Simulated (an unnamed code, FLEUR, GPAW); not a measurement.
CrB (I4_1/amd, 8 atoms in the cell) computed with different codes at matched settings

Self-consistent single point, at a second geometry (lattice scaled by 0.98). First geometry:

```
CrB
1.0
   -1.45024     1.45024     7.80152
    1.45024    -1.45024     7.80152
    1.45024     1.45024    -7.80152
Cr B
4 4
Direct
  0.19757   0.19757   0.00000
  0.94757   0.44757   0.50000
  0.55243   0.05243   0.50000
  0.80243   0.80243   0.00000
  0.34227   0.34227   0.00000
  0.09227   0.59227   0.50000
  0.40773   0.90773   0.50000
  0.65773   0.65773   0.00000
```

Shared settings, as the unnamed code writes them: kpoints.mp_grid.grid = 7 7 7; scf.occupations.method = gaussian; scf.occupations.width = 0.05 eV. Potentials and cutoffs stand in the table.

| code | model | ΔF from the first geometry (meV/atom) | largest force (eV/Å) | cutoff |
|---|---|---|---|---|
| unnamed code | PBEsol, PAW files made with PBE | 21.6 | 0.185 | default |
| FLEUR | PBEsol, all-electron FLAPW (FLEUR), scalar-relativistic valence | – | 0.165 | Kmax 3.9 1/bohr |
| GPAW | PBEsol, GPAW PAW datasets PBEsol (made by gpaw-setup) | 30.4 | 0.317 | 900 eV |

Size of the force on each atom (eV/Å): Sizes of forces hide their directions.

```csv
code,Cr1,Cr2,Cr3,Cr4,B5,B6,B7,B8
unnamed code,0.185,0.185,0.185,0.185,0.130,0.130,0.130,0.130
FLEUR,0.165,0.165,0.165,0.165,0.147,0.147,0.147,0.147
GPAW,0.317,0.317,0.317,0.317,0.088,0.088,0.088,0.088
```

A dash marks a value that a program does not give, or that is left out as unsure.

On the unnamed code's run: spin polarisation is off.

The spread over the programs that give each value: ΔF from the first geometry within 8.8 meV/atom; largest force within 0.152 eV/Å.

FLEUR treats all electrons, but the usual bases taken here (sphere radii, linearisation, local orbitals, empty states) were not tested for convergence, so the values are no reference for the others. In the forces, FLEUR and the unnamed code lie close together and GPAW stands apart. The GPAW dataset used here keeps the 3s and 3p electrons of Cr in the frozen core (36 valence electrons in the cell), while FLEUR treats them as valence (68), so GPAW's values are not at a matched valence and its distance from the others should not be read as a difference between the programs themselves.

The starting cell comes from a database of computed structures (which also holds hypothetical and non-ambient phases and stackings), without a prior relaxation at this level. For this run, on top of that: lattice scaled by 0.98.

Left out of this page: SIESTA (unsound by tests on forces, stress, charge or solver warnings).

Keys are those of the unnamed code.
